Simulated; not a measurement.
## A computed series for Mo: pressure series

Consider Mo in the bcc (W type) structure (space group Im-3m, No. 229).

```
Mo
1.0
   -1.58037     1.58037     1.58037
    1.58037    -1.58037     1.58037
    1.58037     1.58037    -1.58037
Mo
1
Direct
  0.00000   0.00000   0.00000
```

Cell and atoms are relaxed at each pressure.

All numbers come from PBE (PAW, no spin-orbit coupling).

Notes on the quantities. enthalpy: H = E + PV relative to the base's energy.

| case | enthalpy | density |
|---|---|---|
| base | – | 10.09 g/cm³ |
| pressure −2 GPa | -0.20 eV/atom | 10.01 g/cm³ |
| pressure −1 GPa | -0.10 eV/atom | 10.05 g/cm³ |
| pressure 3 GPa | +0.29 eV/atom | 10.21 g/cm³ |
| pressure 7 GPa | +0.68 eV/atom | 10.35 g/cm³ |
| pressure 15 GPa | +1.44 eV/atom | 10.63 g/cm³ |
| pressure 30 GPa | +2.81 eV/atom | 11.09 g/cm³ |
| pressure 50 GPa | +4.56 eV/atom | 11.64 g/cm³ |
| pressure 75 GPa | +6.64 eV/atom | 12.24 g/cm³ |
| pressure 100 GPa | +8.63 eV/atom | 12.79 g/cm³ |

Load acts through the strain it causes; cell and atoms are relaxed under it. Whether these cells are dynamically stable was not tested. Competing high-pressure phases were not computed. The final runs are not spin-polarised.
